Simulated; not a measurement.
Functionals compared on a constructed model of the (0001) surface of hcp Co, ferromagnetic, a pseudomorphic layer of Cu in the host's stacking (bottom of the slab: a bare face, its two planes held), in the program (plane waves, PAW). The structure was relaxed with PBE; the other rows are single points on it. Cutoff 420 eV.

Set-up: 7 atoms, 12.4 Å thick at the start with caps and adatoms (thin: gaps and levels are the slab's own); mesh 17x17x1; 0.1 eV smearing; dipole correction on; 2 atoms held, the rest relaxed; start symmetry kept, larger cells not searched; spin-polarised, ending with about 9.9 μB a cell; orders that need a larger cell were not tried, no spin-orbit, no U. In PBE it is, or lies within 0.01 eV a 1x1 cell of, the lowest of the 2 structures of its composition computed so far; subsurface sites and larger cells were not tried. These notes are the PBE run's.

```csv
functional,work function of the top face (eV),magnetic moment of the cell (μB),rough cost of the single point
PBE,4.92,9.86,–
RPBE,___,9.91,about 80 core-seconds (a rough figure)
```

Question: Some entries are withheld; supply them.

Answer: 
- RPBE, work function of the top face (eV): 4.74

The program is a code for electronic structure.
